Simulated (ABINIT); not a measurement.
## Converging the k-point mesh: AlN (R3m, 2 atoms in the cell)

```
CELL_PARAMETERS angstrom
      0.00000     2.20095     2.20095
      2.20095     0.00000     2.20095
      2.20095     2.20095     0.00000
ATOMIC_POSITIONS crystal
  Al 0.00656 0.00656 0.00656
  N  0.25000 0.25000 0.25000
```

Method of the run: PBEsol, norm-conserving pseudopotentials (PseudoDojo nc-sr-04 PBEsol standard) (plane waves; ABINIT 10.0.3).

Base settings: pseudos = [Al.upf, N.upf]; ecut = 42 Ha; ixc = -116133; occopt = 3; tsmear = 0.05 eV; ngkpt = 6 6 6; nshiftk = 1; shiftk = 0 0 0; potentials = PseudoDojo nc-sr-04 PBEsol standard; nband = 9.

Only quantities that move along the ladder and can be compared are tabulated.

The count of work is k-points × plane waves × bands × iterations; it is no time. 

The starting cell has typed, rounded lattice constants, without a prior relaxation at this level. Its lattice was rescaled by up to half a per cent. One atom was moved a little off its site on purpose. In the base run, with a pressure of about -3 GPa the cell is away from its equilibrium volume at this level.

Steps (ngkpt): 2 2 2; 3 3 3; 4 4 4; 6 6 6; 7 7 7; 9 9 9; 11 11 11; 14 14 14; 15 15 15; 18 18 18; 23 23 23.

Q: What is the coarsest ngkpt that holds the pressure within 0.1 GPa of the last step, with all finer ones?

A: 4 4 4, at 0.011 of the last step's count of work; the step before is off by 0.36 GPa.

Q: What is the coarsest ngkpt that holds the forces within 0.005 eV/Å of the last step, with all finer ones?

A: 3 3 3, at 0.0052 of the last step's count of work; the step before is off by 0.010 eV/Å.

| ngkpt | free energy less the last step's (meV/atom) | pressure (GPa) | largest difference of a force vector from the last step's (eV/Å) | gap on the mesh (eV) | count of work / last |
|---|---|---|---|---|---|
| 2 2 2 | 735.79 | 1.35 | 0.010 | 2.604 | 0.0017 |
| 3 3 3 | 103.07 | -2.66 | 0.001 | 3.780 | 0.0052 |
| 4 4 4 | 19.38 | -2.99 | 0.001 | 3.073 | 0.011 |
| 6 6 6 | 0.99 | -3.02 | 0.000 | 3.101 | 0.028 |
| 7 7 7 | 0.25 | -3.02 | 0.000 | 3.399 | 0.038 |
| 9 9 9 | 0.02 | -3.02 | 0.000 | 3.284 | 0.073 |
| 11 11 11 | 0.00 | -3.02 | 0.000 | 3.225 | 0.13 |
| 14 14 14 | 0.00 | -3.02 | 0.000 | 3.103 | 0.25 |
| 15 15 15 | 0.00 | -3.02 | 0.000 | 3.169 | 0.30 |
| 18 18 18 | 0.00 | -3.02 | 0.000 | 3.103 | 0.50 |
| 23 23 23 | 0.00 | -3.02 | 0.000 | 3.131 | 1.0 |

The gap on the mesh jumps up and down from mesh to mesh; it is no smooth measure of convergence.
